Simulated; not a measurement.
Effect of strain tensor (xx, yy, zz, yz, xz, xy) = (−0.22, +2.06, −0.76, −0.78, +1.60, −1.66) % on PbI2

The reference is PbI2 in the CdI2 type structure (space group P-3m1, No. 164; a = 4.5599 Å, c = 7.0539 Å). Axes: x lies along a and z along c of the hexagonal cell.

The change: strain tensor (xx, yy, zz, yz, xz, xy) = (−0.22, +2.06, −0.76, −0.78, +1.60, −1.66) %; the atoms relax in the strained cell.

All numbers come from r2SCAN+rVV10, spin-orbit coupling left out. Γ-centred 8×8×5 mesh, Fermi–Dirac width 0.05 eV.

- Volume per atom = 42.76 Å³ (base 42.34 Å³)
- Shortest interatomic distance = 3.222 Å (base 3.236 Å)
- Energy relative to the base (free energy F) = +4.2 meV/atom
- Band gap = 2.52 eV (base 2.58 eV)
- Gap character = direct at X
- Valley order (the lowest conduction-band minima on the path, energy above the VBM, named in the base's zone) = A (0, 0, 1/2) 2.52 eV; M (1/2, 0, 0) 3.07 eV; M (1/2, 1/2, 0) 3.24 eV; M (0, 1/2, 0) 3.31 eV
- Largest internal atomic displacement = 0.083 Å
- Stress (xx, yy, zz, yz, xz, xy; compression positive) = (-0.03, -0.39, 0.09, -0.03, -0.30, 0.40) GPa

With I and Pb present, leaving out spin-orbit coupling can change the band edges. Whether these cells are dynamically stable was not tested. k-point labels follow each cell's own Brillouin zone.
